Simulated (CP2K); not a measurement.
# Convergence study of the k-point mesh for KCl (I4mm, 2 atoms in the cell)

```yaml
crystal:
  lattice:
    - [4.43436, 0.00000, 0.00000]
    - [2.21718, 3.84027, 0.00000]
    - [2.21718, 1.28009, 3.62064]
  atoms:
    - { symbol: K, position: [0.00797, 0.00797, 0.99203] }
    - { symbol: Cl, position: [0.50000, 0.50000, 0.50000] }
```

Computed with PBE, GPW, DZVP-MOLOPT-SR-GTH basis, GTH-PBE potentials (GTH_POTENTIALS) (CP2K 2026.2).

Base settings: CUTOFF = 500 Ry; REL_CUTOFF = 40 Ry; SMEAR/METHOD = FERMI_DIRAC; ELECTRONIC_TEMPERATURE = 232.09 K; KPOINTS/SCHEME = MONKHORST-PACK 3 3 3; XC_FUNCTIONAL = PBE; K/BASIS_SET = DZVP-MOLOPT-SR-GTH-q9; K/POTENTIAL = GTH-PBE-q9; Cl/BASIS_SET = DZVP-MOLOPT-SR-GTH-q7; Cl/POTENTIAL = GTH-PBE-q7.

Moved along: GAMMA_CENTERED.

The second cell is the first with its lattice scaled by 0.98.

Only quantities that move along the ladder and can be compared are tabulated.

The starting cell has typed, rounded lattice constants, without a prior relaxation at this level. Its lattice was rescaled by up to half a per cent. One atom was moved a little off its site on purpose. Values carry the incompleteness of an atom-centred basis.

| KPOINTS/SCHEME | free energy less the last step's (meV/atom) | energy of the compressed cell less the first (meV/atom) | pressure (GPa) | largest difference of a force vector from the last step's (eV/Å) | gap on the mesh (eV) |
|---|---|---|---|---|---|
| MONKHORST-PACK 2 2 2 | 38.38 | 26.81 | 1.61 | 0.008 | 5.182 |
| MONKHORST-PACK 3 3 3 | 1.71 | 21.55 | 1.19 | 0.000 | 5.216 |
| MONKHORST-PACK 4 4 4 | 0.09 | 21.20 | 1.16 | 0.000 | 5.218 |
| MONKHORST-PACK 5 5 5 | 0.00 | 21.18 | 1.16 | 0.000 | 5.218 |
| MONKHORST-PACK 6 6 6 | 0.00 | 21.18 | 1.16 | 0.000 | 5.218 |
| MONKHORST-PACK 7 7 7 | 0.00 | 21.17 | 1.16 | 0.000 | 5.218 |
| MONKHORST-PACK 8 8 8 | 0.00 | 21.17 | 1.16 | 0.000 | 5.218 |
| MONKHORST-PACK 9 9 9 | 0.00 | 21.17 | 1.16 | 0.000 | 5.218 |
| MONKHORST-PACK 10 10 10 | 0.00 | 21.17 | 1.16 | 0.000 | 5.218 |
| MONKHORST-PACK 11 11 11 | 0.00 | 21.17 | 1.16 | 0.000 | 5.218 |
| MONKHORST-PACK 12 12 12 | 0.00 | 21.17 | 1.16 | 0.000 | 5.218 |
| MONKHORST-PACK 13 13 13 | 0.00 | 21.17 | 1.16 | 0.000 | 5.218 |
| MONKHORST-PACK 14 14 14 | 0.00 | 21.17 | 1.16 | 0.000 | 5.218 |
| MONKHORST-PACK 16 16 16 | 0.00 | 21.17 | 1.16 | 0.000 | 5.218 |
| MONKHORST-PACK 18 18 18 | 0.00 | 21.17 | 1.16 | 0.000 | 5.218 |

Coarsest KPOINTS/SCHEME that holds the free energy within 0.5 meV/atom of the last step, with all finer ones: MONKHORST-PACK 4 4 4; the step before is off by 1.7 meV/atom.

Coarsest KPOINTS/SCHEME that holds the energy of the compressed cell less the first within 0.2 meV/atom of the last step, with all finer ones: MONKHORST-PACK 4 4 4; the step before is off by 0.37 meV/atom.

The energy difference between the two cells stays within 1 meV/atom of the last step's from MONKHORST-PACK 3 3 3 on, the total only from MONKHORST-PACK 4 4 4 on: much of the error is common to both cells and cancels.
